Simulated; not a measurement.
Start from BAs in the zinc blende structure (space group F-43m, No. 216; a = 4.809 Å). Axes: x, y, z lie along the cube axes.

All numbers come from PBE (PAW, scalar-relativistic without spin-orbit coupling).

Modification: uniaxial strain ε_zz = +2.00 %, all other strain components held at zero, atoms relaxed at fixed cell.

Task: Predict the stress tensor and what it implies for the stiffness.

Result: Stress of the strained cell less that of the base (GPa, compression positive):
```
  -1.14    0.00    0.00
   0.00   -1.14    0.00
   0.00    0.00   -5.21
```

Then −Δσ_ii/ε with ε = 0.0200 gives secant stiffness values (nonlinear terms included at this strain): C33 ≈ 260 GPa, C13 ≈ 57 GPa and C23 ≈ 57 GPa.

As a check, the harmonic strain energy −½ V₀ Δσ:ε is 4.5 meV/atom; the computed energy rise is 4.6 meV/atom.

Whether these cells are dynamically stable was not tested.
